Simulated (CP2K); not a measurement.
Band structure of a (001) slab of TiAl (cut from a parent of space group no. 123; 4 atoms in the cell).

```
CELL_PARAMETERS angstrom
      2.86106     0.00000     0.00000
      0.00000     2.86106     0.00000
      0.00000     0.00000    20.09960
ATOMIC_POSITIONS crystal
  Ti 0.50000 0.50000 0.34827
  Ti 0.50000 0.50000 0.55058
  Al 0.00000 0.00000 0.44942
  Al 0.00000 0.00000 0.65173
```

Method: PBE, GPW, DZVP-MOLOPT-SR-GTH basis, GTH-PBE potentials (GTH_POTENTIALS) in CP2K.

Settings: CUTOFF = 600 Ry; REL_CUTOFF = 50 Ry; SMEAR/METHOD = FERMI_DIRAC; ELECTRONIC_TEMPERATURE = 580.23 K; KPOINTS/SCHEME = MONKHORST-PACK 8 8 1; GAMMA_CENTERED = T; XC_FUNCTIONAL = PBE; Ti/BASIS_SET = DZVP-MOLOPT-SR-GTH-q12; Ti/POTENTIAL = GTH-PBE-q12; Al/BASIS_SET = DZVP-MOLOPT-SR-GTH-q3; Al/POTENTIAL = GTH-PBE-q3; METHOD = GPW; EPS_DEFAULT = 1e-10; EXTRAPOLATION = USE_GUESS.

The starting cell comes from a database of computed structures (which also holds hypothetical and non-ambient phases and stackings), without a prior relaxation at this level. The slab is cut from that crystal, and its faces are unrelaxed. Its lattice was rescaled in the plane by a random factor within 2.5 % of one. Spin polarisation is off. The two faces of this cut differ, and no dipole correction was used. Values carry the incompleteness of an atom-centred basis.

Levels in eV from the Fermi level, bands 12 to 17:
```csv
point,12,13,14,15,16,17
M,-1.98,-0.93,-0.93,0.00,0.73,0.73
Γ,-2.72,-0.85,-0.75,-0.52,0.03,0.45
X,-3.07,-1.53,-0.86,-0.38,0.19,0.32
```

Bands cross the Fermi level along this path, so the cell is metallic at this level.

Higher empty bands are left out: an atom-centred basis made for the valence describes them poorly.
